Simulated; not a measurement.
Defect: interstitial H in Be2C (Fm-3m), charge state +1. Level of theory: PBE, PAW (plane waves to 420 eV).

Settings: 96 host sites, the relaxed PBE lattice, a 2×2×2 k-point mesh shifted by half a step, smearing 0.01 eV, spin-restricted, no image-charge correction. Static, classical nuclei. The charge state is imposed; whether it is stable for some Fermi level was not computed. Sites that were not tried may lie lower.

Image 1 of the converged band (H moves alone to another site), 0.075 eV above the start, with the true forces in eV/Å:

```xyz
97
Lattice="8.657 0.000 0.000 0.000 8.657 0.000 0.000 0.000 8.657" Properties=species:S:1:pos:R:3:forces:R:3 pbc="T T T"
Be     1.223     1.243     3.157   -0.0294   -0.0609    0.0778
Be     1.081     1.090     7.559   -0.0018    0.0031    0.0032
Be     1.075     5.381     3.248    0.0075    0.0183    0.0036
Be     1.079     5.417     7.570    0.0067    0.0033   -0.0004
Be     5.405     1.091     3.243   -0.0104    0.0007    0.0131
Be     5.409     1.091     7.571    0.0062    0.0031    0.0058
Be     5.406     5.414     3.240    0.0086    0.0009    0.0042
Be     5.407     5.418     7.572    0.0056    0.0049   -0.0007
Be     1.075     3.292     3.248    0.0096   -0.0171    0.0017
Be     1.079     3.256     7.570    0.0054   -0.0056   -0.0006
Be     1.224     7.430     3.156   -0.0318    0.0672    0.0834
Be     1.081     7.583     7.559    0.0018   -0.0007    0.0046
Be     5.406     3.259     3.240    0.0056   -0.0029    0.0015
Be     5.407     3.254     7.571    0.0104   -0.0026   -0.0002
Be     5.405     7.582     3.243   -0.0093   -0.0009    0.0116
Be     5.409     7.583     7.571    0.0039   -0.0048    0.0035
C     -0.002     0.009    -0.007    0.0054   -0.0146    0.0083
C     -0.027     0.008     4.402    0.0611    0.0063   -0.0194
C      0.000     4.336    -0.002    0.0033    0.0245   -0.0062
C     -0.004     4.337     4.327    0.0057   -0.0172    0.0049
C      4.330     0.008    -0.003    0.0090    0.0147   -0.0044
C      4.332     0.009     4.326    0.0015   -0.0102    0.0060
C      4.326     4.337    -0.003    0.0046   -0.0143    0.0055
C      4.325     4.336     4.320    0.0078    0.0233   -0.0015
Be     1.086     3.258     1.072   -0.0058   -0.0045   -0.0007
Be     1.078     3.261     5.413    0.0039   -0.0058   -0.0046
Be     1.075     7.587     1.044    0.0119   -0.0037    0.0193
Be     1.092     7.566     5.409    0.0288   -0.0021   -0.0193
Be     5.412     3.254     1.077    0.0034   -0.0031    0.0009
Be     5.404     3.257     5.407    0.0041   -0.0021   -0.0032
Be     5.410     7.582     1.076    0.0052   -0.0023    0.0016
Be     5.400     7.583     5.409    0.0090   -0.0018    0.0032
Be     1.076     1.087     1.044    0.0085    0.0050    0.0223
Be     1.093     1.108     5.409    0.0283    0.0042   -0.0147
Be     1.086     5.415     1.072   -0.0009    0.0037    0.0019
Be     1.077     5.412     5.413    0.0034    0.0029   -0.0063
Be     5.411     1.091     1.075    0.0049    0.0048    0.0011
Be     5.400     1.090     5.409    0.0083    0.0028    0.0021
Be     5.412     5.419     1.078    0.0048    0.0042   -0.0021
Be     5.404     5.415     5.407    0.0067    0.0020   -0.0034
C      0.006     2.171     2.172    0.0084   -0.0078    0.0251
C     -0.003     2.173     6.484    0.0050   -0.0022   -0.0190
C      0.006     6.502     2.174    0.0042    0.0015   -0.0186
C     -0.003     6.500     6.483    0.0082    0.0064    0.0104
C      4.331     2.169     2.161   -0.0018    0.0005   -0.0130
C      4.325     2.171     6.486    0.0062   -0.0054    0.0227
C      4.331     6.505     2.160    0.0023   -0.0124    0.0187
C      4.325     6.502     6.487    0.0097    0.0003   -0.0166
Be     3.252     1.093     1.070    0.0048   -0.0021    0.0019
Be     3.248     1.088     5.412    0.0105    0.0069   -0.0045
Be     3.247     5.420     1.074   -0.0015    0.0028    0.0011
Be     3.247     5.415     5.403    0.0000    0.0028    0.0026
Be     7.575     1.087     1.075    0.0098    0.0056   -0.0094
Be     7.542     1.127     5.417    0.0020   -0.0087   -0.0130
Be     7.575     5.415     1.075   -0.0002    0.0001    0.0044
Be     7.571     5.409     5.412    0.0063    0.0060   -0.0028
Be     3.247     3.254     1.074    0.0009   -0.0019    0.0028
Be     3.247     3.258     5.403    0.0014   -0.0040   -0.0010
Be     3.253     7.581     1.070    0.0019    0.0001    0.0012
Be     3.248     7.585     5.412    0.0094   -0.0055   -0.0013
Be     7.576     3.258     1.075    0.0013   -0.0037    0.0006
Be     7.571     3.264     5.411    0.0054   -0.0070    0.0011
Be     7.575     7.586     1.074    0.0082   -0.0031   -0.0043
Be     7.542     7.546     5.416   -0.0001    0.0114   -0.0128
C      2.166     0.008     2.169    0.0091    0.0027    0.0016
C      2.162     0.008     6.482    0.0122   -0.0001    0.0037
C      2.162     4.337     2.160    0.0104   -0.0020    0.0023
C      2.160     4.337     6.486   -0.0007    0.0013    0.0018
C      6.502     0.008     2.177    0.0025   -0.0022    0.0023
C      6.495     0.008     6.481   -0.0010    0.0034    0.0011
C      6.495     4.337     2.161   -0.0005    0.0011    0.0042
C      6.490     4.336     6.489    0.0093    0.0058    0.0016
Be     3.251     3.260     3.234    0.0054   -0.0058    0.0137
Be     3.243     3.254     7.567    0.0016   -0.0001    0.0054
Be     3.290     7.587     3.249   -0.0088   -0.0024    0.0018
Be     3.246     7.583     7.569    0.0011   -0.0049    0.0031
Be     7.570     3.271     3.245    0.0121    0.0047    0.0083
Be     7.571     3.255     7.573    0.0040   -0.0064    0.0032
Be     7.511     7.518     3.237   -0.0349   -0.0396   -0.0168
Be     7.574     7.583     7.571    0.0022    0.0002   -0.0070
Be     3.290     1.087     3.249   -0.0092    0.0061    0.0030
Be     3.246     1.090     7.569    0.0019    0.0023    0.0036
Be     3.251     5.414     3.234    0.0014    0.0037    0.0130
Be     3.243     5.419     7.567    0.0037    0.0057    0.0032
Be     7.512     1.154     3.239   -0.0401    0.0464   -0.0295
Be     7.574     1.090     7.572    0.0038    0.0043   -0.0060
Be     7.570     5.402     3.246    0.0110   -0.0045    0.0085
Be     7.571     5.418     7.573    0.0051    0.0013    0.0001
C      2.160     2.169    -0.006    0.0194   -0.0044    0.0098
C      2.170     2.180     4.322   -0.0068   -0.0014    0.0004
C      2.161     6.505    -0.006   -0.0138   -0.0053    0.0055
C      2.169     6.494     4.322    0.0331   -0.0094    0.0057
C      6.496     2.169    -0.001   -0.0141   -0.0030    0.0003
C      6.484     2.181     4.324    0.0150   -0.0001    0.0024
C      6.494     6.504     0.000    0.0276   -0.0008   -0.0020
C      6.485     6.492     4.324   -0.0127    0.0007    0.0005
H      0.231     0.007     3.324   -0.3631   -0.0002   -0.2280
```
